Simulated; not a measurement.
```yaml
crystal:
  lattice:
    - [4.39963, 0.00000, 0.00000]
    - [0.00000, 6.20110, 0.00000]
    - [0.00000, 0.00000, 41.90698]
  atoms:
    - { symbol: Sn, position: [0.00000, 0.99057, 0.99976] }
    - { symbol: Sn, position: [0.50000, 0.26860, 0.99656] }
    - { symbol: Sn, position: [0.50000, 0.47491, 0.05721] }
    - { symbol: Sn, position: [0.00000, 0.75284, 0.05811] }
    - { symbol: Sn, position: [0.00000, 0.97838, 0.11736] }
    - { symbol: Sn, position: [0.50000, 0.25573, 0.11698] }
    - { symbol: Sn, position: [0.50000, 0.47755, 0.17660] }
    - { symbol: Sn, position: [0.00000, 0.75523, 0.17686] }
    - { symbol: Sn, position: [0.00000, 0.97755, 0.23642] }
    - { symbol: Sn, position: [0.50000, 0.25523, 0.23616] }
    - { symbol: Sn, position: [0.50000, 0.47838, 0.29566] }
    - { symbol: Sn, position: [0.00000, 0.75573, 0.29604] }
    - { symbol: Sn, position: [0.00000, 0.97491, 0.35581] }
    - { symbol: Sn, position: [0.50000, 0.25284, 0.35491] }
    - { symbol: Sn, position: [0.50000, 0.49057, 0.41326] }
    - { symbol: Sn, position: [0.00000, 0.76860, 0.41646] }
    - { symbol: Ga, position: [0.00000, 0.00205, 0.46987] }
    - { symbol: Sb, position: [0.50000, 0.24894, 0.47152] }
    - { symbol: Ga, position: [0.50000, 0.50838, 0.52312] }
    - { symbol: Sb, position: [0.00000, 0.75635, 0.52270] }
    - { symbol: Ga, position: [0.00000, 0.00545, 0.57531] }
    - { symbol: Sb, position: [0.50000, 0.25512, 0.57526] }
    - { symbol: Ga, position: [0.50000, 0.50506, 0.62778] }
    - { symbol: Sb, position: [0.00000, 0.75505, 0.62774] }
    - { symbol: Ga, position: [0.00000, 0.00487, 0.68027] }
    - { symbol: Sb, position: [0.50000, 0.25491, 0.68026] }
    - { symbol: Ga, position: [0.50000, 0.50487, 0.73275] }
    - { symbol: Sb, position: [0.00000, 0.75491, 0.73276] }
    - { symbol: Ga, position: [0.00000, 0.00506, 0.78524] }
    - { symbol: Sb, position: [0.50000, 0.25505, 0.78528] }
    - { symbol: Ga, position: [0.50000, 0.50545, 0.83771] }
    - { symbol: Sb, position: [0.00000, 0.75512, 0.83776] }
    - { symbol: Ga, position: [0.00000, 0.00838, 0.88990] }
    - { symbol: Sb, position: [0.50000, 0.25635, 0.89032] }
    - { symbol: Ga, position: [0.50000, 0.50205, 0.94315] }
    - { symbol: Sb, position: [0.00000, 0.74894, 0.94150] }
```

All values below come from PBE (plane waves to 420 eV, PAW). Spin–orbit coupling is left out; with elements this heavy it can move edges by tenths of an eV. Its k-point mesh 7×5×1, Fermi–Dirac width 0.01 eV.

Problem. This cell holds two materials in layers. Name them, and give its gap.

Solution. A (110) superlattice of 8 layers of Sn and 10 of GaSb (Sn in the diamond type, strained; GaSb in the zinc blende type), in-plane lattice that of GaSb; the cell holds Sn16Ga10Sb10; the substrate's cell, relaxed on its own mesh, departs from cubic by 0.3 %.
```
Quantity                                                                                            Result
---------------------------------------------------------------------  -----------------------------------
strain of bulk Sn held on this lattice, in plane and along the normal      -6.55 and -6.87 %, then +6.53 %
PBE gap of the superlattice over the mesh and listed points off it     closed, bands overlapping by 0.5 eV
```
